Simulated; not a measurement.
Structure of amorphous indium oxide (In₂₄O₃₅) (periodic cell): The frame is taken from the quench, at a set temperature of 300 K (mean kinetic temperature of the stretch 346 K), run with the CHGNet potential and a short-range wall. O atoms were pushed apart under 1.9 Å during the dynamics, to hinder bonds among them. The volume is set by the preparation, not predicted. It is a model cell: composition and starting density were chosen by hand, and all elements were melted together. Formal charges leave 2 electrons over. The stretch lasted under a few ps.

```xyz
59
Lattice="9.5964 0.0000 0.0000 0.0000 9.5964 0.0000 0.0000 0.0000 9.5964" Properties=species:S:1:pos:R:3 pbc="T T T"
In     1.3012     8.3712     8.8787
In     7.2368     6.6310     2.4951
In     1.4230     2.2345     3.3887
In     6.2676     5.3961     9.2118
In     2.3338     8.4970     5.2754
In     9.5801     1.7697     9.3274
In     6.5826     5.5339     5.7205
In     3.0936     3.5412     0.0802
In     0.7019     5.3195     1.5044
In     3.6846     0.2209     1.1304
In     4.8560     2.6510     4.6706
In     1.8217     2.0415     6.8698
In     6.3637     2.3841     8.1941
In     9.3714     5.0461     7.8520
In     0.2037     5.3999     4.7195
In     8.2347     2.1220     5.5207
In     7.2895     3.0155     2.4386
In     5.6523     8.9733     4.1083
In     4.7334     8.1407     8.0032
In     9.1867     9.1630     3.1866
In     7.1233     9.2550     0.4087
In     8.3532     8.6706     6.7934
In     3.1877     5.2746     6.3542
In     4.1135     6.5093     2.4091
O      8.9579     1.8021     3.5256
O      7.6969     4.0731     4.5631
O      1.8707     1.0833     8.7315
O      7.6164     1.7855     0.6110
O      0.6436     3.7620     9.3242
O      5.7198     1.6234     3.0412
O      2.7766     2.2629     5.0062
O      1.4432     0.0082     3.7740
O      5.0275     6.0389     7.4319
O      0.3105     3.7276     6.2479
O      5.6660     6.8800     1.0304
O      7.1902     8.7788     2.5085
O      4.6966     4.6730     4.9939
O      2.7273     2.0258     1.8007
O      5.2666     3.5083     9.5649
O      8.3751     1.3432     7.5002
O      6.8806     8.0324     8.1887
O      7.4172     4.3095     7.7595
O      0.9132     8.7459     6.8124
O      7.7415     4.8305     1.3266
O      9.2914     6.8433     3.0662
O      0.9370     4.3135     3.1322
O      4.2869     8.7061     5.9455
O      2.8855     3.7364     7.6041
O      5.1851     0.4326     9.1928
O      2.8841     5.2918     1.3100
O      0.3710     6.5067     9.4007
O      5.7815     6.7604     3.9779
O      3.9932     8.6142     2.9245
O      7.5677     9.3777     5.0399
O      2.1347     6.3952     5.0037
O      9.5316     9.2979     0.6254
O      8.5670     6.3823     6.2645
O      6.1246     2.1469     6.1095
O      3.2422     8.1959     9.4715
```

The numbers are results of PBE, scalar-relativistic without spin-orbit coupling (plane waves to 420 eV, PAW), not measurements. Sampling: the zone centre alone; Fermi-Dirac width 0.02 eV; no spin polarisation.

Question: What static pressure (without the ions' kinetic part) does the frame have on this sampling and cutoff?

Answer: -0.71 GPa

Question: List the forces that the calculation returns.

Answer: 
| atom | Fx | Fy | Fz |
|---|---|---|---|
| In1 | -0.83 | -0.04 | 0.47 |
| In2 | 1.18 | -0.88 | -0.40 |
| In3 | 0.72 | 0.15 | -0.04 |
| In4 | -0.35 | -0.39 | 0.13 |
| In5 | 0.42 | 0.03 | -0.79 |
| In6 | -1.00 | -0.38 | 0.91 |
| In7 | -0.77 | -0.68 | 0.34 |
| In8 | 0.12 | -0.33 | 1.05 |
| In9 | -0.83 | 1.34 | -2.37 |
| In10 | 0.08 | 1.19 | 0.81 |
| In11 | -1.17 | 0.02 | -0.97 |
| In12 | 0.30 | 0.96 | -0.45 |
| In13 | 0.14 | -0.80 | 0.49 |
| In14 | 0.14 | 0.22 | 0.82 |
| In15 | -0.85 | 0.08 | -0.14 |
| In16 | -0.92 | 0.87 | -0.10 |
| In17 | 0.27 | -0.55 | -0.26 |
| In18 | 0.68 | 0.81 | 0.75 |
| In19 | 0.67 | 0.54 | -0.75 |
| In20 | -1.54 | -0.63 | -0.69 |
| In21 | 0.26 | 0.31 | 0.14 |
| In22 | -0.16 | -0.59 | 0.16 |
| In23 | 1.85 | -0.05 | -0.33 |
| In24 | -0.41 | 0.35 | 0.41 |
| O25 | -0.36 | -0.15 | -0.46 |
| O26 | -0.18 | 0.25 | -0.91 |
| O27 | 0.55 | 0.20 | -0.75 |
| O28 | -0.01 | 0.39 | -0.27 |
| O29 | 0.61 | -0.25 | 1.07 |
| O30 | -0.17 | 0.48 | 0.66 |
| O31 | -0.09 | -0.28 | 0.53 |
| O32 | 0.43 | 0.11 | 0.30 |
| O33 | -0.35 | 0.40 | -0.05 |
| O34 | 0.65 | -0.91 | -0.34 |
| O35 | 0.43 | -0.32 | -0.73 |
| O36 | 0.40 | 0.12 | -1.29 |
| O37 | -0.27 | -0.18 | 0.06 |
| O38 | 0.58 | 0.02 | -1.54 |
| O39 | -0.75 | 0.49 | 0.16 |
| O40 | 0.42 | -0.60 | 0.22 |
| O41 | 0.84 | 0.21 | 0.61 |
| O42 | -0.88 | 0.34 | 0.26 |
| O43 | -0.36 | 0.08 | 0.34 |
| O44 | -0.20 | 0.23 | 0.60 |
| O45 | 0.02 | 0.15 | 0.10 |
| O46 | 0.32 | -1.95 | 1.62 |
| O47 | 0.06 | 0.19 | 0.22 |
| O48 | 0.14 | -0.47 | 0.38 |
| O49 | 0.67 | 0.15 | 0.04 |
| O50 | 0.07 | 0.01 | -0.03 |
| O51 | -0.12 | -0.07 | -1.14 |
| O52 | 0.36 | 0.01 | 0.29 |
| O53 | -0.78 | -0.33 | -0.88 |
| O54 | 0.71 | 0.22 | -0.12 |
| O55 | -0.23 | 0.14 | 0.21 |
| O56 | -0.88 | 0.42 | 0.30 |
| O57 | -0.07 | 0.59 | -0.21 |
| O58 | 0.74 | -0.50 | 1.39 |
| O59 | -0.31 | -0.75 | 0.15 |
(forces in eV/Å)
